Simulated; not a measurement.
Input and output of a self-consistent single point for a (101) slab of WC (cut from a parent of space group no. 187; 8 atoms in the cell) (unnamed code).

Computed with PBE, harder PAW files (source: dft) (plane waves; the unnamed code).

```yaml
crystal:
  lattice:
    - [2.91659, 0.00000, 0.00000]
    - [-1.45829, 3.80030, 0.00000]
    - [0.00000, 0.00000, 15.97610]
  atoms:
    - { symbol: W, position: [0.23143, 0.12863, 0.31334] }
    - { symbol: W, position: [0.51389, 0.69344, 0.43098] }
    - { symbol: W, position: [0.78897, 0.24771, 0.55094] }
    - { symbol: W, position: [0.08484, 0.79922, 0.66705] }
    - { symbol: C, position: [0.93704, 0.55234, 0.33397] }
    - { symbol: C, position: [0.22307, 0.11624, 0.44978] }
    - { symbol: C, position: [0.50588, 0.67524, 0.56612] }
    - { symbol: C, position: [0.79661, 0.23520, 0.68782] }
```

Reference input (self-consistent single point, DFT, PBE, plane waves, harder PAW files (source: dft)): basis.ecutwfc = 820 eV; kpoints.mp_grid.grid = 10 7 1; hamiltonian.xc = pbe; hamiltonian.pseudopotentials = {kind: paw, source: dft}; scf.occupations.method = fermi_dirac; scf.occupations.width = 0.136 eV. This run's input differs from it in these lines:

Unnamed-code input:
```diff
@@ -23,3 +23,3 @@
 scf:
-  occupations: { method: fermi_dirac, width: 0.136 }
+  occupations: { method: fermi_dirac, width: 0.15 }
 output:
```

Output, abridged:

```
SCF iter   1: F=—  HF=-72533.056565 eV  |F-HF|=—  |Δ(HF+E_count)|=         —  Δρ=1.09e-1  dr2=4.93e1  ethr=3.10e-3  ⟨swp⟩=7.1  Hψ=11642  notcnv=0
all-band conjugate gradients solve this SCF's bands
preconditioner: auto → LDOS
SCF iter   2: F=—  HF=-72534.460195 eV  |F-HF|=—  |Δ(HF+E_count)|=    1.40e0  Δρ=1.36e-1  dr2=5.18e1  ethr=3.10e-3  ⟨swp⟩=5.5  Hψ=8318  notcnv=0  defer=13
   [... lines left out ...]
SCF iter   8: F=—  HF=-72524.300897 eV  |F-HF|=—  |Δ(HF+E_count)|=   2.63e-5  Δρ=1.10e-4  dr2=4.23e-5  ethr=1.20e-7  ⟨swp⟩=2.4  Hψ=5036  notcnv=0  defer=35
SCF iter   9: F=—  HF=-72524.301187 eV  |F-HF|=—  |Δ(HF+E_count)|=   2.90e-4  Δρ=4.60e-5  dr2=1.20e-5  ethr=3.30e-8  ⟨swp⟩=2.4  Hψ=5100  notcnv=0  defer=35
SCF iter  10: F=—  HF=-72524.301186 eV  |F-HF|=—  |Δ(HF+E_count)|=   6.03e-7  Δρ=1.15e-5  dr2=4.25e-7  ethr=9.38e-9  ⟨swp⟩=2.0  Hψ=3304  notcnv=0  defer=35
SCF iter  11: F=-72524.301186 eV  HF=-72524.301186 eV  |F-HF|=1.52e-8  |Δ(HF+E_count)|=   1.98e-9  Δρ=3.54e-6  dr2=2.92e-8  ethr=7.81e-11  ⟨swp⟩=15.4  Hψ=16156  notcnv=0
SCF 1 converged in 11 iterations: F = -72524.301186 eV  dr2 = 2.92e-8
Free energy (F): -72524.301186 eV
Internal energy: -72524.044170 eV  (E = F + TS)
E sigma→0 (E₀):  -72524.172678 eV
Entropy (-TS):   -0.257016 eV (-32.127 meV/atom)
Fermi energy:    9.325539 eV
--- Forces (eV/Å), atoms counted from 1 ---
  atom   1  W     -0.13481219     0.29762231     1.55184244
  atom   2  W     -0.17911437    -0.59190959    -0.58252407
  atom   3  W      0.34162009    -0.23572179     0.03639498
  atom   4  W     -0.41355845     1.25917332    -0.04824416
  atom   5  C      0.25965638     0.10082609    -0.53920492
  atom   6  C      0.05213229     0.02014029    -0.60715755
  atom   7  C      0.07778754     0.30627542     0.78988840
  atom   8  C     -0.00371087    -1.15639571    -0.60110310
--- Stress (GPa, compression-positive) ---
       -3.438645       0.168822      -0.801350
        0.168822     -10.887048      -0.448798
       -0.801350      -0.448799      -2.842270
  P = ⅓ Tr σ = -5.7227 GPa (-57.227 kbar)
  The stress holds the Pulay correction. Without it, at fixed plane waves, as pw.x and ABINIT print it: P = -5.7378 GPa
```

The run converged in 11 iterations. Against the reference run the free energy goes down by 2.8 meV/atom and the largest force hardly changes (1.588 to 1.586 eV/Å).

The starting cell comes from a database of computed structures (which also holds hypothetical and non-ambient phases and stackings), without a prior relaxation at this level. The slab is cut from that crystal, and its faces are unrelaxed. Its atoms were displaced at random. Spin-orbit coupling is off. Spin polarisation is off. Forces in this geometry exceed 1 eV/Å.

Cost on one core of a shared machine: roughly 3 min.
